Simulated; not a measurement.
A self-consistent single point of ZnGeN₂ (Pna2_1, 16 atoms in the cell) with the unnamed code.

Method of the run: BLYP, PAW files made with PBE (plane waves; the unnamed code).

```
ZnGeN2
1.0
    5.49751     0.00000     0.00000
    0.00000     6.48806     0.00000
    0.00000     0.00000     5.23590
Zn Ge N
4 4 8
Direct
  0.58333   0.87544   0.99931
  0.41667   0.12456   0.49931
  0.91667   0.37544   0.49931
  0.08333   0.62456   0.99931
  0.07680   0.12541   0.00026
  0.92320   0.87459   0.50026
  0.42320   0.62541   0.50026
  0.57680   0.37459   0.00026
  0.59769   0.85963   0.39243
  0.40231   0.14037   0.89243
  0.90231   0.35963   0.89243
  0.09769   0.64037   0.39243
  0.56613   0.39008   0.35900
  0.43387   0.60992   0.85900
  0.93387   0.89008   0.85900
  0.06613   0.10992   0.35900
```

Reference input (self-consistent single point, DFT, PBE, plane waves, PAW files): kpoints.mp_grid.grid = 3 3 3; hamiltonian.xc = pbe; hamiltonian.pseudopotentials = {kind: paw} (the program's default PAW files); scf.occupations.method = fixed. This run's input differs from it in these lines:

Unnamed-code input:
```diff
@@ -25,3 +25,3 @@
 hamiltonian:
-  xc: pbe
+  xc: blyp
   pseudopotentials: { paw: { folder: ./paw }, kind: paw }
```

Log, with long lists cut:

```
SCF iter   1: F=—  HF=-33627.060074 eV  |F-HF|=—  |Δ(HF+E_count)|=         —  Δρ=1.16e-1  dr2=2.50e1  ethr=3.10e-3  ⟨swp⟩=5.0  Hψ=2435  notcnv=0  defer=108
all-band conjugate gradients solve this SCF's bands
preconditioner: auto → Resta (q_TF=auto, 2.613 Å⁻¹)
SCF iter   2: F=—  HF=-33620.304250 eV  |F-HF|=—  |Δ(HF+E_count)|=    6.76e0  Δρ=3.75e-2  dr2=1.65e0  ethr=3.10e-3  ⟨swp⟩=3.0  Hψ=1302  notcnv=0  defer=110
   [... lines left out ...]
SCF iter   8: F=—  HF=-33619.953868 eV  |F-HF|=—  |Δ(HF+E_count)|=   1.71e-4  Δρ=8.42e-5  dr2=1.05e-5  ethr=8.72e-8  ⟨swp⟩=2.0  Hψ=1037  notcnv=0  defer=79
SCF iter   9: F=—  HF=-33619.953786 eV  |F-HF|=—  |Δ(HF+E_count)|=   8.18e-5  Δρ=3.16e-5  dr2=1.16e-6  ethr=7.27e-9  ⟨swp⟩=2.0  Hψ=1045  notcnv=0  defer=75
SCF iter  10: F=—  HF=-33619.953787 eV  |F-HF|=—  |Δ(HF+E_count)|=   5.30e-7  Δρ=1.98e-5  dr2=7.31e-7  ethr=8.04e-10  ⟨swp⟩=2.0  Hψ=1045  notcnv=0  defer=75
SCF iter  11: F=-33619.953786 eV  HF=-33619.953786 eV  |F-HF|=1.14e-8  |Δ(HF+E_count)|=   1.19e-7  Δρ=3.53e-6  dr2=1.99e-8  ethr=6.94e-11  ⟨swp⟩=11.6  Hψ=3993  notcnv=0
SCF 1 converged in 11 iterations: F = -33619.953786 eV  dr2 = 1.99e-8
Free energy (F): -33619.953786 eV
Internal energy: -33619.953786 eV  (E = F + TS)
E sigma→0 (E₀):  -33619.953786 eV
Fermi energy:    9.705349 eV
--- Forces (eV/Å), atoms counted from 1 ---
  atom   1  Zn     0.02108132    -0.01092516     0.01059348
  atom   2  Zn    -0.02108132     0.01092516     0.01059348
  atom   3  Zn    -0.02108132    -0.01092516     0.01059348
  atom   4  Zn     0.02108132     0.01092516     0.01059348
  atom   5  Ge    -0.00782905    -0.00431088     0.00157236
  atom   6  Ge     0.00782905     0.00431088     0.00157236
  atom   7  Ge     0.00782905    -0.00431088     0.00157236
  atom   8  Ge    -0.00782905     0.00431088     0.00157236
  atom   9  N     -0.02886729     0.07037790    -0.06151234
   [... lines left out ...]
  atom  16  N      0.03956079     0.07092103     0.04932286
--- Stress (GPa, compression-positive) ---
        6.592221      -0.000000      -0.000000
       -0.000000       6.413024      -0.000000
       -0.000000      -0.000000       6.902102
  P = ⅓ Tr σ = 6.6358 GPa (66.358 kbar)
  The stress holds the Pulay correction. Without it, at fixed plane waves, as pw.x and ABINIT print it: P = 6.2131 GPa
```

The run converged in 11 iterations. Against the reference run the pressure goes from 0.98 to 6.64 GPa, the largest force goes from 0.088 to 0.098 eV/Å and the gap on the mesh goes from 1.702 to 1.783 eV.

The starting cell comes from a database of computed structures (which also holds hypothetical and non-ambient phases and stackings), without a prior relaxation at this level. Its lattice was rescaled by a random factor within 2.5 % of one. With a pressure of about 7 GPa the cell is away from its equilibrium volume at this level. The unnamed code's pressure includes its estimate of the finite-basis (Pulay) stress.
